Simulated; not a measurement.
TaC: P = −1 GPa

Base system: TaC in the rock salt structure (space group Fm-3m, No. 225; a = 4.476 Å).

Modification: a negative pressure of −1 GPa.

Calculations: Kohn–Sham DFT with the PBE functional, run with PAW and 420 eV plane waves, scalar-relativistic without spin-orbit coupling. Settings: 18×18×18 k-points, 0.05 eV Fermi–Dirac smearing.

| quantity | base | changed | shift |
|---|---|---|---|
| volume per atom | 11.21 Å³ | 11.24 Å³ | +0.03 Å³ |
| density | 14.29 g/cm³ | 14.25 g/cm³ | -0.04 g/cm³ |
| band gap | zero | zero | – |

Final structure:

```
CELL_PARAMETERS angstrom
      0.00000     2.24023     2.24023
      2.24023     0.00000     2.24023
      2.24023     2.24023     0.00000
ATOMIC_POSITIONS crystal
  C  0.00000 0.00000 0.00000
  Ta 0.50000 0.50000 0.50000
```

Each relaxation kept the symmetry of its starting cell; stability was not tested.
